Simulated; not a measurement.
This input is the reference run, GaN in the zinc blende structure (space group F-43m, No. 216), computed with PBE, no spin-orbit coupling:

Input:
```yaml
crystal:
  lattice:
    - [0, 2.2742504486, 2.2742504486]
    - [2.2742504486, 0, 2.2742504486]
    - [2.2742504486, 2.2742504486, 0]
  atoms:
    - { symbol: Ga, position: [0, 0, 0] }
    - { symbol: N, position: [0.25, 0.25, 0.25] }
basis: { ecutwfc: 420, ecutrho_ratio: 4, xc_grid: 2, fft_grid_basis: typed }
kpoints: { mp_grid: { grid: [12, 12, 12] } }
hamiltonian:
  xc: pbe
  dispersion: none
  pseudopotentials: { kind: paw }
scf: { occupations: { method: fermi_dirac, width: 0.05 }, convergence: { dr2_threshold: 0.0000000002 } }
output: { forces: true, stress: true }
checkpoint: { write: state.ck, write_every: 1000 }
```

Write the input for this change: uniaxial strain ε_zz = +1.00 %, all other strain components held at zero, atoms relaxed at fixed cell.


Input:
```yaml
crystal:
  lattice:
    - [0, 2.2742504486, 2.2969929531]
    - [2.2742504486, 0, 2.2969929531]
    - [2.2742504486, 2.2742504486, 0]
  atoms:
    - { symbol: Ga, position: [0, 0, 0] }
    - { symbol: N, position: [0.25, 0.25, 0.25] }
basis: { ecutwfc: 420, ecutrho_ratio: 4, xc_grid: 2, fft_grid_basis: typed }
kpoints: { mp_grid: { grid: [12, 12, 12] } }
hamiltonian:
  xc: pbe
  dispersion: none
  pseudopotentials: { kind: paw }
scf: { occupations: { method: fermi_dirac, width: 0.05 }, convergence: { dr2_threshold: 0.0000000002 } }
relax: { f_tol: 0.005, max_steps: 50 }
output: { forces: true, stress: true }
checkpoint: { write: state.ck, write_every: 1000 }
```
This is the input that was run.

No phonon test of stability was made. This is not the structure that GaN has at room temperature and ambient pressure.
